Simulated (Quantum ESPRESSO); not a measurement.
# Worked example: self-consistent single point of ZnS (F-43m, 2 atoms in the cell) in Quantum ESPRESSO

Method: PBE, PseudoDojo standard norm-conserving (PBE) pseudopotentials (plane waves; Quantum ESPRESSO 7.5).

Input as run:

```fortran
&CONTROL
   calculation = 'scf',
   prefix = 'ZnS',
   outdir = './work',
   pseudo_dir = './',
   tprnfor = .true.,
   tstress = .true.,
/
&SYSTEM
   ibrav = 2,
   celldm(1) = 10.1806538320,
   nat = 2,
   ntyp = 2,
   ecutwfc = 85,
   occupations = 'fixed',
   nbnd = 17,
/
&ELECTRONS
   conv_thr = 1.0e-11,
/
ATOMIC_SPECIES
Zn    65.3800  Zn.upf
S     32.0600  S.upf
ATOMIC_POSITIONS {crystal}
Zn    0.0000000000    0.0000000000    0.0000000000
S     0.2500000000    0.2500000000    0.2500000000
K_POINTS {automatic}
7 7 7  0 0 0
```

The program printed (abridged):

```
     G-vector sticks info
     --------------------
     sticks:   dense  smooth     PW     G-vecs:    dense   smooth      PW
     Sum        1213    1213    361                27941    27941    4477

     bravais-lattice index     =            2
     lattice parameter (alat)  =      10.1807  a.u.
     unit-cell volume          =     263.7953 (a.u.)^3
     number of atoms/cell      =            2
     number of atomic types    =            2
     number of electrons       =        26.00
     number of Kohn-Sham states=           17
     kinetic-energy cutoff     =      85.0000  Ry
     charge density cutoff     =     340.0000  Ry
     scf convergence threshold =      1.0E-11
     mixing beta               =       0.7000
     number of iterations used =            8  plain     mixing
     Exchange-correlation= PBE
                           (   1   4   3   4   0   0   0)

     crystal axes: (cart. coord. in units of alat)
               a(1) = (  -0.500000   0.000000   0.500000 )
               a(2) = (   0.000000   0.500000   0.500000 )
               a(3) = (  -0.500000   0.500000   0.000000 )

     reciprocal axes: (cart. coord. in units 2 pi/alat)
               b(1) = ( -1.000000 -1.000000  1.000000 )
               b(2) = (  1.000000  1.000000  1.000000 )
               b(3) = ( -1.000000  1.000000 -1.000000 )

     ./Zn.upf
     Pseudo is Norm-conserving + core correction, Zval = 20.0
     Using radial grid of 1326 points,  6 beta functions with:

     ./S.upf
     Pseudo is Norm-conserving + core correction, Zval =  6.0
     Using radial grid of 1148 points,  6 beta functions with:

     atomic species   valence    mass     pseudopotential
     Zn               20.00    65.38000     Zn( 1.00)
     S                 6.00    32.06000     S ( 1.00)

     24 Sym. Ops. (no inversion) found

   Cartesian axes

     site n.     atom                  positions (alat units)
         1        Zn     tau(   1) = (   0.0000000   0.0000000   0.0000000  )
         2        S      tau(   2) = (  -0.2500000   0.2500000   0.2500000  )

     number of k points=    20
                       cart. coord. in units 2pi/alat
        k(    1) = (   0.0000000   0.0000000   0.0000000), wk =   0.0058309
        k(    2) = (  -0.1428571   0.1428571  -0.1428571), wk =   0.0466472
        k(    3) = (  -0.2857143   0.2857143  -0.2857143), wk =   0.0466472
   [... 17 lines left out ...]

     Dense  grid:    27941 G-vectors     FFT dimensions: (  45,  45,  45)

     Initial potential from superposition of free atoms

     starting charge      25.9998, renormalised to      26.0000

     Self-consistent Calculation

     iteration #  1     ecut=    85.00 Ry     beta= 0.70
     Davidson diagonalization with overlap
     ethr =  1.00E-02,  avg # of iterations =  5.2

     Threshold (ethr) on eigenvalues was too large:
     Diagonalizing with lowered threshold

     Davidson diagonalization with overlap
     ethr =  3.84E-04,  avg # of iterations =  1.4

     total energy              =    -440.17305207 Ry
     estimated scf accuracy    <       0.09906449 Ry

     iteration #  2     ecut=    85.00 Ry     beta= 0.70
     Davidson diagonalization with overlap
     ethr =  3.81E-04,  avg # of iterations =  2.3

     total energy              =    -440.20147151 Ry
     estimated scf accuracy    <       0.04690820 Ry

     iteration #  3     ecut=    85.00 Ry     beta= 0.70
     Davidson diagonalization with overlap
     ethr =  1.80E-04,  avg # of iterations =  2.0

     total energy              =    -440.21139344 Ry
     estimated scf accuracy    <       0.00050124 Ry

   [... 5 blocks of this kind left out ...]

     iteration #  9     ecut=    85.00 Ry     beta= 0.70
     Davidson diagonalization with overlap
     ethr =  7.60E-13,  avg # of iterations =  3.3

     total energy              =    -440.21149380 Ry
     estimated scf accuracy    <          2.3E-10 Ry

     iteration # 10     ecut=    85.00 Ry     beta= 0.70
     Davidson diagonalization with overlap
     ethr =  7.60E-13,  avg # of iterations =  2.0

     End of self-consistent calculation

          k = 0.0000 0.0000 0.0000 (  3479 PWs)   bands (ev):

  -117.4766 -71.6393 -71.6393 -71.6393  -5.7643   1.0671   1.0671   1.0671
     1.5747   1.5747   7.4376   7.4376   7.4376   9.5906  13.8098  13.8098
    13.8098

          k =-0.1429 0.1429-0.1429 (  3518 PWs)   bands (ev):

  -117.4766 -71.6393 -71.6393 -71.6393  -5.6108   1.0692   1.0944   1.0944
     1.5728   1.5728   6.0768   7.2472   7.2472  10.5433  13.7449  14.1284
    14.1284

   [... 18 blocks of this kind left out ...]

     highest occupied, lowest unoccupied level (ev):     7.4376    9.5906

!    total energy              =    -440.21149380 Ry
     estimated scf accuracy    <          9.4E-12 Ry

     The total energy is the sum of the following terms:
     one-electron contribution =    -357.81138190 Ry
     hartree contribution      =     184.13354296 Ry
     xc contribution           =     -51.27591864 Ry
     ewald contribution        =    -215.25773622 Ry

     convergence has been achieved in  10 iterations

     Forces acting on atoms (cartesian axes, Ry/au):

     atom    1 type  1   force =     0.00000000    0.00000000    0.00000000
     atom    2 type  2   force =     0.00000000    0.00000000    0.00000000

     Total force =     0.000000     Total SCF correction =     0.000000

          total   stress  (Ry/bohr**3)                   (kbar)     P=       23.07
   0.00015681  -0.00000000  -0.00000000           23.07       -0.00       -0.00
  -0.00000000   0.00015681   0.00000000           -0.00       23.07        0.00
  -0.00000000   0.00000000   0.00015681           -0.00        0.00       23.07

   JOB DONE.
```

The run converged in 10 iterations.

The starting cell comes from a database of computed structures (which also holds hypothetical and non-ambient phases and stackings), without a prior relaxation at this level.

Cost on one core of a shared machine: roughly 40 s.
